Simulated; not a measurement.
# A computed series for hypothetical I4_132 Sb: response to strain

The parent structure is Sb (space group I4_132, No. 214; a hypothetical phase, not in the database extracts checked; relaxed with 0.1 eV smearing).

```
CELL_PARAMETERS angstrom
     -4.04664     4.04664     4.04664
      4.04664    -4.04664     4.04664
      4.04664     4.04664    -4.04664
ATOMIC_POSITIONS crystal
  Sb 0.00000 0.25000 0.50000
  Sb 0.25000 0.50000 0.00000
  Sb 0.50000 0.00000 0.25000
  Sb 0.25000 0.25000 0.25000
```

Cartesian axes are those of the cell as printed.

Strains are applied to the cell and any free atomic positions relax; under biaxial strain the out-of-plane vector relaxes too.

Calculations: PBE, no spin-orbit coupling.

Notes on the quantities. energy relative to the base: free energy F.

| variant | shortest interatomic distance | space group | energy relative to the base |
|---|---|---|---|
| base | 2.861 Å | I4_132 (No. 214) | 0 meV/atom |
| biaxial strain −0.61 %, plane normal [001], relaxed out of plane | 2.856 Å | I4_122 (No. 98) | -0.1 meV/atom |
| biaxial strain −2.51 %, plane normal [110], relaxed out of plane | 2.855 Å | F222 (No. 22) | -0.1 meV/atom |
| isotropic strain +2.07 % | 2.921 Å | I4_132 (No. 214) | +14 meV/atom |

Both biaxially strained cells are level with the base to about 0.1 meV/atom, too little to rank them: the structure is very soft against such strains, and the base is not shown to be a minimum. Stability against other symmetry-breaking distortions was not tested.
